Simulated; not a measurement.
Consider Cu vacancy in Cu3Au (Pm-3m), neutral cell. Calculation: PBE, PAW (plane waves to 420 eV).

Cell of 32 host sites held at the relaxed PBE lattice; a 2×2×2 k-point mesh shifted by half a step; Fermi-Dirac width 0.10 eV, spin-restricted; finite-size errors left in. Static, classical nuclei. Spin-orbit coupling is left out. Forms of the defect that were not tried may lie lower.

Barriers: single points on a 4×4×4 k-point mesh shifted by half a step at the bands' geometries (they differ from the bands' own by up to 0.27 eV, and are uncertain by about as much).

The step: Au moves across to the other sublattice, leaving an antisite beside a new vacancy. Atoms about the jump, Cartesian Å from the middle of the jump, before and after:

```tsv
atom	x0	y0	z0	x1	y1	z1
Au1	0.00	-0.84	-0.84	0.00	0.84	0.84
Cu2	1.90	-0.92	1.00	1.91	-0.97	0.98
Cu3	1.90	1.00	-0.91	1.90	0.98	-0.97
Cu4	-1.90	-0.91	1.00	-1.90	-0.97	0.98
Cu5	-1.91	1.00	-0.92	-1.91	0.98	-0.97
Au6	0.00	-0.84	2.83	0.00	-0.95	2.94
Au7	0.00	2.83	-0.84	0.00	2.95	-0.95
Cu8	0.00	-2.79	1.00	0.00	-2.73	0.95
Cu9	0.00	1.00	-2.78	0.00	0.95	-2.73
Cu10	-1.91	1.00	2.91	-1.88	0.99	2.92
Cu11	1.90	2.91	1.00	1.88	2.92	0.98
Cu12	-1.90	2.90	1.00	-1.88	2.92	0.98
Cu13	1.90	1.00	2.90	1.88	0.98	2.92
Cu14	1.86	-0.90	-2.78	1.86	-0.90	-2.74
Cu15	1.86	-2.78	-0.91	1.86	-2.73	-0.90
Cu16	-1.87	-0.91	-2.78	-1.86	-0.90	-2.73
Cu17	-1.87	-2.78	-0.90	-1.86	-2.74	-0.90
Au18	0.00	2.83	2.83	0.00	2.92	2.92
Cu19	3.78	1.00	1.00	3.78	0.98	0.98
```

Question: Where do these atoms stand at the saddle point, and how high is it?

Answer: 
| atom | x | y | z |
|---|---|---|---|
| Au1 | 0.00 | 0.19 | 0.19 |
| Cu2 | 2.03 | -1.04 | 1.04 |
| Cu3 | 2.03 | 1.05 | -1.04 |
| Cu4 | -2.03 | -1.04 | 1.04 |
| Cu5 | -2.03 | 1.05 | -1.04 |
| Au6 | 0.00 | -0.87 | 2.87 |
| Au7 | 0.00 | 2.87 | -0.87 |
| Cu8 | 0.00 | -2.69 | 0.92 |
| Cu9 | 0.00 | 0.93 | -2.70 |
| Cu10 | -1.88 | 0.98 | 2.90 |
| Cu11 | 1.88 | 2.91 | 0.97 |
| Cu12 | -1.88 | 2.91 | 0.97 |
| Cu13 | 1.88 | 0.98 | 2.90 |
| Cu14 | 1.81 | -0.92 | -2.75 |
| Cu15 | 1.81 | -2.74 | -0.92 |
| Cu16 | -1.81 | -0.92 | -2.75 |
| Cu17 | -1.81 | -2.74 | -0.92 |
| Au18 | 0.00 | 2.83 | 2.82 |
| Cu19 | 3.78 | 0.97 | 0.97 |
It lies 1.03 eV above the start and 0.41 eV above the end. The program found a first-order saddle point.
